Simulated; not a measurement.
The reference is Ca in the fcc (Cu type) structure (space group Fm-3m, No. 225; a = 5.569 Å).

The other end (x = 1) is Mg in the fcc (Cu type) structure (space group Fm-3m, No. 225; a model cell, its experimental status unchecked): 22.77 Å³/atom, gap zero; this end may not be an ambient phase.

The values are results of DFT with r2SCAN, PAW potentials and a 500 eV plane-wave cutoff, no spin-orbit coupling, earlier PAW set, not measurements.

Base values:

```
Item                Value
---------------  --------
Volume per atom  43.17 Å³
```

It is then changed as follows: Mg replaces 50.0 % of the Ca, ordered in a cell of 4 atoms (starting symmetry P4/nmm) and fully relaxed.

Tabulated Pauling electronegativity and covalent radius: Ca 1.00, 1.76 Å; Mg 1.31, 1.41 Å.

Starting cell:

```yaml
crystal:
  lattice:
    - [0.00000, -2.54499, -2.54499]
    - [0.00000, -2.54499, 2.54499]
    - [-10.17998, 0.00000, 0.00000]
  atoms:
    - { symbol: Ca, position: [0.00000, 0.00000, 0.00000] }
    - { symbol: Mg, position: [0.50000, 0.50000, 0.75000] }
    - { symbol: Mg, position: [0.00000, 0.00000, 0.50000] }
    - { symbol: Ca, position: [0.50000, 0.50000, 0.25000] }
```

**Question.** What does the calculation give for the mixing energy and volume per atom after the change?

**Answer.** The mixing energy amounts to -0.05 eV/atom (to 0.01 eV only: unlike meshes or grids) (against an end that may be hypothetical); the volume per atom shrinks by 11.33 Å³ to 31.84 Å³.

Each cell is one ordered arrangement of few atoms, which overstates ordering effects compared with a random alloy. Stability against distortions was not tested. Under x(Mg) = 0.5, 4 atoms, P4/nmm the cell changed shape so far that it is another structure. This is not the structure that Mg has at room temperature and ambient pressure.
